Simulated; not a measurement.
Base system: Zn in the hcp (Mg type) structure (space group P6_3/mmc, No. 194; a = 2.6358 Å, c = 4.6573 Å).

Calculations: PBEsol, scalar-relativistic without spin-orbit coupling.

One change was made to it. Results:

The c/a ratio shrinks by 0.034 to 1.733; the volume per atom drops by 0.945 Å³, from 14.01 Å³ to 13.07 Å³.

Problem. Which of these changes matches the shifts?
A. pressure 0.3 GPa
B. pressure −2 GPa
C. pressure 0.7 GPa
D. pressure 7.5 GPa
E. pressure 3 GPa

Solution. D, pressure 7.5 GPa. For comparison, the volume per atom in the other runs: pressure 3 GPa gives 13.58 Å³; pressure 0.7 GPa gives 13.90 Å³; pressure −2 GPa gives 14.37 Å³; pressure 0.3 GPa gives 13.96 Å³.

Load acts through the strain it causes; cell and atoms are relaxed under it. Whether these cells are dynamically stable was not tested. No other phases were tried under pressure.
